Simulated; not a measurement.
Band offsets of ZnSe against ZnS

Offsets in eV, ZnSe less ZnS, by the potential line-up in superlattices of n layers of ZnS and m of ZnSe; cells without a usable line-up are left out; lattices are PBE's; HSE06 edges stand on the PBE line-up; where a layer carries a field, the mean of both interfaces. Materials are held in the type named, stable or not.

Values marked by level come from PBE (plane waves to 420 eV, PAW); HSE06 (plane waves to 420 eV, PAW). Geometries and values that name no level are of the first. No spin–orbit coupling; PBE gaps are too small against experiment. HSE06 ran on meshes of its own (5×5×4, 5×4×5, 6×6×2); its edges and gaps are taken over the mesh and over extra points off it, mostly where PBE has its edges.

```csv
type and plane,in-plane lattice,n/m,interfaces,ΔEv PBE,ΔEc PBE,ΔEv HSE06,ΔEc HSE06
(1) zinc blende (001),ZnSe -2 %,6/6,plain,+0.38,-0.21,+0.46,-0.22
(2) zinc blende (001),ZnSe -3 %,6/6,plain,+0.46,-0.21,+0.55,-0.21
(3) zinc blende (001),ZnSe +1 %,6/6,plain,+0.23,-0.24,+0.31,-0.24
(4) zinc blende (001),ZnSe +3 %,6/6,plain,+0.24,-0.24,+0.32,-0.25
(5) zinc blende (001),ZnSe,6/6,plain,+0.23,-0.23,+0.30,-0.23
(6) zinc blende (001),ZnS -1 %,6/6,plain,+0.68,-0.22,+0.78,-0.22
(7) zinc blende (001),ZnS +2 %,6/6,plain,+0.48,-0.21,+0.56,-0.21
(8) zinc blende (001),ZnS,6/6,plain,+0.65,-0.22,+0.75,-0.22
(9) zinc blende (110),ZnSe,7/7,plain,+0.29,+0.06,+0.35,+0.08
(10) zinc blende (110),ZnS,7/7,plain,+0.82,-0.13,+0.92,-0.15
(11) zinc blende (111),ZnSe,4/5,plain,+0.35,–,+0.41,+0.05
(12) zinc blende (111),ZnS,4/5,plain,+0.86,–,+0.96,–
```
